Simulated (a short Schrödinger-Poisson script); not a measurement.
System: symmetric double-gate stack, SiO2 on p-type Si(100), at 300 K.

| layer | material | thickness (nm) | Na (cm⁻³) |
|---|---|---|---|
| 1 | SiO2 | 1.9 | - |
| 2 | Si | 2 | 2e15 |
| 3 | SiO2 | 1.9 | - |

Constants are typed, rounded textbook-type inputs, not results; the design itself was drawn at random and stands for no fabricated device. SiO2: permittivity 3.9, conduction-band edge (eV) 3.15, gap (eV) 9, electron mass (mₑ) 0.5. Si: permittivity 11.7, conduction-band edge (eV) 0, gap (eV) 1.124, Nv at 300 K (cm⁻³) 3.1e19.

Channel valleys (confinement mass, in-plane density-of-states mass, number): Δ2 0.916, 0.19, 2; Δ4 0.19, 0.417, 4. At the gates, both at one voltage, the conduction-band edge of layer 1 lies 3.7 eV − eVg above the Fermi level of the channel. Gaps are held at their typed values at every temperature. Mesh 0.03 nm at interfaces.

Solved with a short Schrödinger-Poisson script written for these runs: 1D Poisson equation in equilibrium, electrons quantum, Hartree (BenDaniel-Duke, 12 states a valley, the channel's in-plane mass for all, wave functions ending at the dielectric), parabolic valleys, classical holes, full ionisation, no traps, pinning or gate leakage.

The same stack at other levels of the model or other numerical settings:

| run | sheet density of all electrons at Vg = 2 V (cm⁻²) | sheet density of all electrons at Vg = 0.8 V (cm⁻²) | capacitance of both gates at Vg = 2 V (μF/cm²) | rough cost against the base |
|---|---|---|---|---|
| base | 2.46e13 | 2.99e12 | 2.93 | about 1 |
| electrons treated as classical, Boltzmann | 3.09e13 | 5.39e12 | 3.50 | 0.1 |
| electrons treated as classical, Fermi-Dirac | 2.94e13 | 5.21e12 | 3.31 | 0.2 |
| mesh six times as coarse | 2.46e13 | 3.00e12 | 2.93 | 0.5 |
| one subband a valley | 2.46e13 | 2.99e12 | 2.93 | 0.6 |

The classical rows ignore confinement, and Boltzmann statistics overrate the density once the band edge passes the Fermi level.
